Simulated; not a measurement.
Input:

Host crystal: anatase TiO2, with a band gap (PBE, scalar-relativistic without spin-orbit coupling).

End structure of a 2x1 supercell of the clean (101) surface of anatase TiO2 (cut with top plane O):

```yaml
crystal:
  lattice:
    - [7.59752, 0.00000, 0.00000]
    - [1.89938, 5.20899, 0.00000]
    - [0.00000, 0.00000, 28.50000]
  atoms:
    - { symbol: O, position: [0.14089, 0.43645, 0.33526] }
    - { symbol: O, position: [0.64089, 0.43645, 0.33526] }
    - { symbol: Ti, position: [0.06428, 0.74287, 0.36727] }
    - { symbol: Ti, position: [0.56428, 0.74287, 0.36727] }
    - { symbol: O, position: [0.28898, 0.84409, 0.35911] }
    - { symbol: O, position: [0.78898, 0.84409, 0.35911] }
    - { symbol: O, position: [0.46828, 0.12690, 0.38395] }
    - { symbol: O, position: [0.96828, 0.12690, 0.38395] }
    - { symbol: Ti, position: [0.19890, 0.20438, 0.38398] }
    - { symbol: Ti, position: [0.69890, 0.20438, 0.38398] }
    - { symbol: O, position: [0.11103, 0.55589, 0.41952] }
    - { symbol: O, position: [0.61103, 0.55589, 0.41952] }
    - { symbol: O, position: [0.21927, 0.12291, 0.45736] }
    - { symbol: O, position: [0.71927, 0.12291, 0.45736] }
    - { symbol: Ti, position: [0.13521, 0.45918, 0.48977] }
    - { symbol: Ti, position: [0.63521, 0.45918, 0.48977] }
    - { symbol: O, position: [0.36508, 0.53967, 0.49123] }
    - { symbol: O, position: [0.86508, 0.53967, 0.49123] }
    - { symbol: O, position: [0.04246, 0.83018, 0.50877] }
    - { symbol: O, position: [0.54246, 0.83018, 0.50877] }
    - { symbol: Ti, position: [0.27233, 0.91067, 0.51023] }
    - { symbol: Ti, position: [0.77233, 0.91067, 0.51023] }
    - { symbol: O, position: [0.18826, 0.24694, 0.54264] }
    - { symbol: O, position: [0.68826, 0.24694, 0.54264] }
    - { symbol: O, position: [0.29651, 0.81396, 0.58048] }
    - { symbol: O, position: [0.79651, 0.81396, 0.58048] }
    - { symbol: Ti, position: [0.20863, 0.16547, 0.61602] }
    - { symbol: Ti, position: [0.70863, 0.16547, 0.61602] }
    - { symbol: O, position: [0.43926, 0.24295, 0.61605] }
    - { symbol: O, position: [0.93926, 0.24295, 0.61605] }
    - { symbol: O, position: [0.11856, 0.52576, 0.64089] }
    - { symbol: O, position: [0.61856, 0.52576, 0.64089] }
    - { symbol: Ti, position: [0.34325, 0.62698, 0.63273] }
    - { symbol: Ti, position: [0.84325, 0.62698, 0.63273] }
    - { symbol: O, position: [0.26665, 0.93341, 0.66474] }
    - { symbol: O, position: [0.76665, 0.93341, 0.66474] }
```

Slab: 36 atoms, 9.4 Å thick at the start (thin: gaps and levels are the slab's own); k 3x4x1, smearing 0.01 eV, dipole-corrected; single point; on the structure that PBE left under its start's symmetry; no spin, no spin-orbit, no U.

Question: What highest filled level below the top vacuum level does r2SCAN, at the PBE geometry give?

Answer: 7.85 eV

Question: What is the computed gap of the slab on its k-mesh (r2SCAN, at the PBE geometry)?

Answer: 2.90 eV
